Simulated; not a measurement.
## GaAs: Li interstitial (started 2.31 Å from the nearest host atom), symmetric start

Consider an 8-atom supercell of GaAs in the zinc blende structure (space group F-43m, No. 216; a = 5.667 Å) at its relaxed geometry.

One thing is altered: a neutral Li interstitial (started 2.31 Å from the nearest host atom), symmetric start, atoms relaxed at fixed cell.

Method: r2SCAN (PAW; 500 eV plane waves; no spin-orbit coupling). k-mesh 4×4×4 (Γ-centred); smearing 0.01 eV (Fermi–Dirac).

```csv
quantity,base,changed,shift
pressure,0.0 GPa,4.4 GPa,+4.47 GPa
final site of the added atom,–,4 As at 2.49 Å (tetrahedral),–
```

Final structure:

```
CELL_PARAMETERS angstrom
     -5.66670     0.00000     0.00000
      0.00000     0.00000     5.66670
      0.00000     5.66670     0.00000
ATOMIC_POSITIONS crystal
  As 0.26306 0.75528 0.76306
  As 0.75550 0.75550 0.25550
  As 0.75528 0.26306 0.76306
  As 0.26306 0.26306 0.25528
  Ga 0.00922 0.00922 0.00917
  Ga 0.50917 0.00922 0.50922
  Ga 0.50940 0.50940 0.00940
  Ga 0.00922 0.50917 0.50922
  Li 0.00940 0.00940 0.50940
```

Cost of the whole job for the changed cell (relaxation, final SCF and bands): roughly 13 core-minutes.

The cell is small, so the values are those of an ordered compound at a high defect concentration; dilute-limit values will differ. A case with no gap was solved on a k-mesh chosen for an insulator, which is coarse for it. The Li atom started off the tetrahedral site, on a threefold axis, and relaxed onto that site; displacements that break the threefold symmetry were not tried. Seeded moments were not kept for Li interstitial (started 2.31 Å from the nearest host atom). The defect cell was run spin-polarised and ends almost non-magnetic (0.07 μB per cell).
